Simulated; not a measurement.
Start of a relaxation of rock-salt TaN (0 0 1) on zinc-blende GaSb (0 0 1) (film strained to the substrate, started from cuts of the bulks and a machine-learned relaxation; slabs Ga5Sb6 and N12Ta12, which can lie off the formulas), prepared with a machine-learned potential:

```
CELL_PARAMETERS angstrom
      4.39298     0.00000    -0.00943
      0.00000     4.39298     0.05747
     -2.26484     0.78371    31.78058
ATOMIC_POSITIONS crystal
  Ga 0.14086 0.03582 0.18710
  Ga 0.60982 0.58408 0.08963
  Ga 0.25039 0.95458 0.38328
  Ga 0.68856 0.50313 0.28527
  Ga 0.84894 0.39076 0.48063
  Sb 0.13434 0.55059 0.13842
  Sb 0.63884 0.09915 0.03955
  Sb 0.21558 0.46912 0.33417
  Sb 0.66646 0.01697 0.23616
  Sb 0.37428 0.28309 0.53017
  Sb 0.77797 0.90799 0.43179
  N  0.71084 0.47329 0.67445
  N  0.21448 0.96947 0.67448
  N  0.16964 0.50021 0.61601
  N  0.69292 0.97638 0.61563
  N  0.80508 0.42696 0.81455
  N  0.30559 0.92779 0.81440
  N  0.27347 0.44572 0.75481
  N  0.77342 0.93721 0.75522
  N  0.87095 0.38683 0.95400
  N  0.34842 0.86240 0.95359
  N  0.32998 0.38796 0.89518
  N  0.82646 0.89088 0.89533
  Ta 0.21697 0.46383 0.68345
  Ta 0.71572 0.97565 0.68364
  Ta 0.66316 0.48039 0.60522
  Ta 0.18708 0.00458 0.60514
  Ta 0.31239 0.42617 0.82491
  Ta 0.81339 0.92567 0.82496
  Ta 0.76946 0.43955 0.74469
  Ta 0.26967 0.94878 0.74477
  Ta 0.37405 0.35813 0.96424
  Ta 0.85380 0.88599 0.96425
  Ta 0.82128 0.38936 0.88615
  Ta 0.32138 0.89056 0.88609
```

These are PBE (plane waves to 420 eV, PAW) values and carry that method's errors. No spin–orbit coupling; the runs are not spin-polarised. Its k-point mesh 7×7×1, Fermi–Dirac width 0.05 eV.

Held fixed: cell quantities a, b, gamma; free forces relaxed under 0.04 eV/Å.

Question: What does it relax into, and how much energy is released?

Answer: The energy falls by 1.657 eV, and the end has space group P1.

```
CELL_PARAMETERS angstrom
      4.39078     0.00104    -0.13938
     -0.00076     4.39334     0.01257
     -3.20283     0.45473    32.13688
ATOMIC_POSITIONS crystal
  Ga 0.16128 0.00637 0.18506
  Ga 0.56763 0.47934 0.08840
  Ga 0.35108 0.97859 0.37894
  Ga 0.75588 0.48987 0.28202
  Ga 0.94361 0.47166 0.47632
  Sb 0.11392 0.51246 0.13629
  Sb 0.50981 0.99699 0.03678
  Sb 0.30257 0.48474 0.33028
  Sb 0.70812 0.99620 0.23337
  Sb 0.49045 0.46010 0.52350
  Sb 0.89773 0.97638 0.42726
  N  0.64741 0.49002 0.67959
  N  0.16428 0.89875 0.68002
  N  0.08545 0.45900 0.61021
  N  0.59048 0.95026 0.61360
  N  0.78280 0.40901 0.81733
  N  0.29129 0.94185 0.81476
  N  0.22651 0.44881 0.75476
  N  0.72726 0.91115 0.75512
  N  0.93015 0.42859 0.96537
  N  0.41610 0.89933 0.95116
  N  0.37415 0.37944 0.89436
  N  0.85292 0.93018 0.89572
  Ta 0.14602 0.41341 0.67968
  Ta 0.66757 0.97354 0.68295
  Ta 0.58715 0.44603 0.61103
  Ta 0.09148 0.96478 0.61628
  Ta 0.28898 0.44198 0.82536
  Ta 0.80262 0.91288 0.82487
  Ta 0.71853 0.41001 0.74634
  Ta 0.21839 0.95103 0.74709
  Ta 0.42288 0.41501 0.96037
  Ta 0.93366 0.92704 0.96602
  Ta 0.87358 0.43015 0.89577
  Ta 0.34394 0.88413 0.88535
```
